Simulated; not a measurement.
The reference is AlP in the zinc blende structure (space group F-43m, No. 216).

```
CELL_PARAMETERS angstrom
      0.00000     2.73931     2.73931
      2.73931     0.00000     2.73931
      2.73931     2.73931     0.00000
ATOMIC_POSITIONS crystal
  P  0.25000 0.25000 0.25000
  Al 0.00000 0.00000 0.00000
```

All numbers come from an electronic-structure code, r2SCAN, PAW, cutoff 500 eV, without spin-orbit coupling.

For the base:

The gap character is indirect, Γ → X and the smallest direct gap is 3.91 eV. The lattice parameter a is 5.479 Å.

Modification: full substitution Al → Ga, then cell and atoms are relaxed.

Tabulated Pauling electronegativity and covalent radius: Al 1.61, 1.21 Å; Ga 1.81, 1.22 Å.

Question: Predict the new gap character, smallest direct gap and lattice parameter a.

Answer: The gap character goes from indirect, Γ → X to indirect, Γ → Γ–X (87 % along); the smallest direct gap shrinks by 1.55 eV (3.91 eV → 2.36 eV); the lattice parameter a drops by 0.0272 Å, from 5.479 Å to 5.451 Å.

Gaps are read on the SCF mesh and a high-symmetry path. No phonon test of stability was made.
